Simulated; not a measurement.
A (11,11) silicon nanotube has 44 atoms in a period of 3.864 Å, a mean diameter of 23.48 Å, and lies 8 meV/atom over the unrolled sheet (buckled silicene, not a planar layer) relaxed at the same level.

All values below come from PBE (plane waves to 420 eV, PAW). Mesh 1×1×18. No spin polarisation. It repeats along c; a and b span vacuum. A hypothetical model, rolled from the buckled sheet. Symmetry and one short period hold its shape; lower forms weren't sought.

Which bending rigidity of the sheet does this imply in the thin-plate picture?

A plate bent to radius R stores D/(2R²) an area. The area an atom is π × 23.48 × 3.864/44 = 6.48 Å², so the stored energy is 0.008/6.48 = 0.0012 eV/Å². With R = 11.740 Å, D = 2R² × 0.0012 ≈ 0.33 eV. The second digit is uncertain, since the energy of 8 meV/atom is itself rounded to one figure.
